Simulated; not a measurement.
A 96-atom cell of O on the N site in TaN (P-6m2), charge 0, off equilibrium (a step of a relaxation). Method: PBE, PAW (plane waves to 420 eV). 4×4×3 shifted k-points, no spin polarisation. The relaxation began from host sites. No random moves were made, so the site's symmetry is held.

```
96
Lattice="8.850 0.000 0.000 0.000 10.219 0.000 0.000 0.000 11.591" Properties=species:S:1:pos:R:3 pbc="T T T"
Ta     0.000     0.000     1.449
Ta     1.475     2.555     1.449
O      0.000     3.406     0.000
N      1.475     0.852     0.000
Ta     0.000     0.000     4.347
Ta     1.475     2.555     4.347
N      0.000     3.406     2.898
N      1.475     0.852     2.898
Ta     0.000     0.000     7.244
Ta     1.475     2.555     7.244
N      0.000     3.406     5.795
N      1.475     0.852     5.795
Ta     0.000     0.000    10.142
Ta     1.475     2.555    10.142
N      0.000     3.406     8.693
N      1.475     0.852     8.693
Ta     0.000     5.110     1.449
Ta     1.475     7.664     1.449
N      0.000     8.516     0.000
N      1.475     5.961     0.000
Ta     0.000     5.110     4.347
Ta     1.475     7.664     4.347
N      0.000     8.516     2.898
N      1.475     5.961     2.898
Ta     0.000     5.110     7.244
Ta     1.475     7.664     7.244
N      0.000     8.516     5.795
N      1.475     5.961     5.795
Ta     0.000     5.110    10.142
Ta     1.475     7.664    10.142
N      0.000     8.516     8.693
N      1.475     5.961     8.693
Ta     2.950     0.000     1.449
Ta     4.425     2.555     1.449
N      2.950     3.406     0.000
N      4.425     0.852     0.000
Ta     2.950     0.000     4.347
Ta     4.425     2.555     4.347
N      2.950     3.406     2.898
N      4.425     0.852     2.898
Ta     2.950     0.000     7.244
Ta     4.425     2.555     7.244
N      2.950     3.406     5.795
N      4.425     0.852     5.795
Ta     2.950     0.000    10.142
Ta     4.425     2.555    10.142
N      2.950     3.406     8.693
N      4.425     0.852     8.693
Ta     2.950     5.110     1.449
Ta     4.425     7.664     1.449
N      2.950     8.516     0.000
N      4.425     5.961     0.000
Ta     2.950     5.110     4.347
Ta     4.425     7.664     4.347
N      2.950     8.516     2.898
N      4.425     5.961     2.898
Ta     2.950     5.110     7.244
Ta     4.425     7.664     7.244
N      2.950     8.516     5.795
N      4.425     5.961     5.795
Ta     2.950     5.110    10.142
Ta     4.425     7.664    10.142
N      2.950     8.516     8.693
N      4.425     5.961     8.693
Ta     5.900     0.000     1.449
Ta     7.375     2.555     1.449
N      5.900     3.406     0.000
N      7.375     0.852     0.000
Ta     5.900     0.000     4.347
Ta     7.375     2.555     4.347
N      5.900     3.406     2.898
N      7.375     0.852     2.898
Ta     5.900     0.000     7.244
Ta     7.375     2.555     7.244
N      5.900     3.406     5.795
N      7.375     0.852     5.795
Ta     5.900     0.000    10.142
Ta     7.375     2.555    10.142
N      5.900     3.406     8.693
N      7.375     0.852     8.693
Ta     5.900     5.110     1.449
Ta     7.375     7.664     1.449
N      5.900     8.516     0.000
N      7.375     5.961     0.000
Ta     5.900     5.110     4.347
Ta     7.375     7.664     4.347
N      5.900     8.516     2.898
N      7.375     5.961     2.898
Ta     5.900     5.110     7.244
Ta     7.375     7.664     7.244
N      5.900     8.516     5.795
N      7.375     5.961     5.795
Ta     5.900     5.110    10.142
Ta     7.375     7.664    10.142
N      5.900     8.516     8.693
N      7.375     5.961     8.693
```

Question: Which atoms (counted from 1) feel the largest forces, and how much energy is released by the end of this relaxation?

Answer: 
```json
[
 {"atom": "Ta2", "Fx": "0.58", "Fy": "-0.34", "Fz": "0.71", "size (eV/Å)": "0.97"},
 {"atom": "Ta14", "Fx": "0.58", "Fy": "-0.34", "Fz": "-0.71", "size (eV/Å)": "0.97"},
 {"atom": "Ta78", "Fx": "-0.58", "Fy": "-0.34", "Fz": "-0.71", "size (eV/Å)": "0.97"},
 {"atom": "Ta66", "Fx": "-0.58", "Fy": "-0.34", "Fz": "0.71", "size (eV/Å)": "0.97"},
 {"atom": "Ta29", "Fx": "0.00", "Fy": "0.67", "Fz": "-0.70", "size (eV/Å)": "0.97"},
 {"atom": "Ta17", "Fx": "0.00", "Fy": "0.67", "Fz": "0.70", "size (eV/Å)": "0.97"}
]
```
Relaxation lowers the energy by 0.088 eV.
